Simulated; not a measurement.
3C silicon carbide, cell Si32C32, at 100 K and a fixed volume of 10.50 Å³/atom (total pressure 0.6 GPa in the classical run, on this k-sampling). All values below come from PBE (plane waves, PAW). k-points: Γ only. The nuclei were sampled twice by Langevin dynamics: as classical particles (1.8 ps), and as quantum particles by path-integral MD with a ring of 15 beads (0.4 ps). The classical run's thermal shifts were scaled from its mean of 99 K to the target. k_BT = 8.6 meV. The gap is taken between the highest filled and the lowest empty level. In a cell this small, the nuclei's motion splits the degenerate band edges, which adds markedly to the gap's narrowing, so its shifts aren't those of the bulk crystal.

With classical nuclei:

```json
{
  "kinetic energy of the nuclei (meV/atom)": "13",
  "potential energy above the static lattice (meV/atom)": "13",
  "pressure above the static lattice's (GPa)": "0.34 ± 0.01",
  "U_iso of C (mean-square displacement along one axis)": "0.0006 Å²",
  "U_iso of Si (mean-square displacement along one axis)": "0.0006 Å²",
  "C-Si bond: mean and spread (Å)": "1.897, 0.024",
  "shift of the gap at the cell's Γ point from the static lattice (meV)": "-91"
}
```

Problem. What do these quantities become with quantum nuclei?

Solution. 
```json
{
 "kinetic energy of the nuclei (meV/atom)": "54",
 "potential energy above the static lattice (meV/atom)": "54",
 "pressure above the static lattice's (GPa)": "1.71 ± 0.01",
 "U_iso of C (mean-square displacement along one axis)": "0.0022 Å²",
 "U_iso of Si (mean-square displacement along one axis)": "0.0015 Å²",
 "C-Si bond: mean and spread (Å)": "1.898, 0.053",
 "shift of the gap at the cell's Γ point from the static lattice (meV)": "-230"
}
```
